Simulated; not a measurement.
Start of a relaxation of (Ni,Pt)Ge alloy cell Ni7PtGe8 (MnP type start), prepared with a machine-learned potential:

```yaml
crystal:
  lattice:
    - [-5.36244, -0.00062, -5.90739]
    - [5.35464, 0.00325, -5.90023]
    - [5.35597, -7.15282, 0.00517]
  atoms:
    - { symbol: Ge, position: [0.86019, 0.54812, 0.11752] }
    - { symbol: Ge, position: [0.61227, 0.79362, 0.62261] }
    - { symbol: Ge, position: [0.11376, 0.30678, 0.61123] }
    - { symbol: Ge, position: [0.37638, 0.02905, 0.13802] }
    - { symbol: Ge, position: [0.38624, 0.19322, 0.38877] }
    - { symbol: Ge, position: [0.12362, 0.47095, 0.86198] }
    - { symbol: Ge, position: [0.63981, 0.95188, 0.88248] }
    - { symbol: Ge, position: [0.88773, 0.70638, 0.37739] }
    - { symbol: Ge, position: [0.29478, 0.61379, 0.37386] }
    - { symbol: Ge, position: [0.04579, 0.84723, 0.87882] }
    - { symbol: Ge, position: [0.54525, 0.37177, 0.86164] }
    - { symbol: Ge, position: [0.80723, 0.11483, 0.38822] }
    - { symbol: Ge, position: [0.95475, 0.12823, 0.13836] }
    - { symbol: Ge, position: [0.69277, 0.38517, 0.61178] }
    - { symbol: Ge, position: [0.20522, 0.88621, 0.62614] }
    - { symbol: Ge, position: [0.45421, 0.65277, 0.12118] }
    - { symbol: Ni, position: [0.08450, 0.22309, 0.37362] }
    - { symbol: Ni, position: [0.83303, 0.46952, 0.87533] }
    - { symbol: Ni, position: [0.33528, 0.97578, 0.86821] }
    - { symbol: Ni, position: [0.59269, 0.71503, 0.38204] }
    - { symbol: Ni, position: [0.16472, 0.52422, 0.13179] }
    - { symbol: Ni, position: [0.90731, 0.78497, 0.61796] }
    - { symbol: Ni, position: [0.41550, 0.27691, 0.62638] }
    - { symbol: Ni, position: [0.66697, 0.03048, 0.12467] }
    - { symbol: Ni, position: [0.97258, 0.83107, 0.13259] }
    - { symbol: Ni, position: [0.72194, 0.07587, 0.63456] }
    - { symbol: Ni, position: [0.22162, 0.59048, 0.62223] }
    - { symbol: Pt, position: [0.47082, 0.33706, 0.12564] }
    - { symbol: Ni, position: [0.27838, 0.90952, 0.37777] }
    - { symbol: Pt, position: [0.02918, 0.16294, 0.87436] }
    - { symbol: Ni, position: [0.52742, 0.66893, 0.86741] }
    - { symbol: Ni, position: [0.77806, 0.42413, 0.36544] }
```

These are PBE (plane waves to 420 eV, PAW) values and carry that method's errors. Spin–orbit coupling is left out; the runs are not spin-polarised. Its k-point mesh 5×5×5, Fermi–Dirac width 0.05 eV.

Held fixed: nothing of the cell; free forces relaxed under 0.03 eV/Å.

Q: What does it relax into, and how much energy is released?

A: The energy falls by 0.165 eV, and the end has space group P-1.

```yaml
crystal:
  lattice:
    - [-5.43586, -0.00174, -5.92619]
    - [5.43015, -0.00045, -5.92101]
    - [5.43209, -7.04297, 0.00128]
  atoms:
    - { symbol: Ge, position: [0.86423, 0.54841, 0.12338] }
    - { symbol: Ge, position: [0.61501, 0.79802, 0.62683] }
    - { symbol: Ge, position: [0.11399, 0.30791, 0.61436] }
    - { symbol: Ge, position: [0.37398, 0.03571, 0.13506] }
    - { symbol: Ge, position: [0.38601, 0.19209, 0.38564] }
    - { symbol: Ge, position: [0.12602, 0.46429, 0.86494] }
    - { symbol: Ge, position: [0.63577, 0.95159, 0.87662] }
    - { symbol: Ge, position: [0.88499, 0.70198, 0.37317] }
    - { symbol: Ge, position: [0.29577, 0.61624, 0.37361] }
    - { symbol: Ge, position: [0.04656, 0.84916, 0.87586] }
    - { symbol: Ge, position: [0.55165, 0.36662, 0.86793] }
    - { symbol: Ge, position: [0.80856, 0.11245, 0.38333] }
    - { symbol: Ge, position: [0.94835, 0.13338, 0.13207] }
    - { symbol: Ge, position: [0.69144, 0.38755, 0.61667] }
    - { symbol: Ge, position: [0.20423, 0.88376, 0.62639] }
    - { symbol: Ge, position: [0.45344, 0.65084, 0.12414] }
    - { symbol: Ni, position: [0.08937, 0.21850, 0.37665] }
    - { symbol: Ni, position: [0.83606, 0.46988, 0.87372] }
    - { symbol: Ni, position: [0.33870, 0.97296, 0.86827] }
    - { symbol: Ni, position: [0.59318, 0.71720, 0.38128] }
    - { symbol: Ni, position: [0.16130, 0.52704, 0.13173] }
    - { symbol: Ni, position: [0.90682, 0.78280, 0.61872] }
    - { symbol: Ni, position: [0.41063, 0.28150, 0.62335] }
    - { symbol: Ni, position: [0.66394, 0.03012, 0.12628] }
    - { symbol: Ni, position: [0.96788, 0.83801, 0.12613] }
    - { symbol: Ni, position: [0.71919, 0.08504, 0.62796] }
    - { symbol: Ni, position: [0.21815, 0.59148, 0.62174] }
    - { symbol: Pt, position: [0.46802, 0.34276, 0.12449] }
    - { symbol: Ni, position: [0.28185, 0.90852, 0.37826] }
    - { symbol: Pt, position: [0.03198, 0.15724, 0.87551] }
    - { symbol: Ni, position: [0.53212, 0.66199, 0.87387] }
    - { symbol: Ni, position: [0.78081, 0.41496, 0.37204] }
```
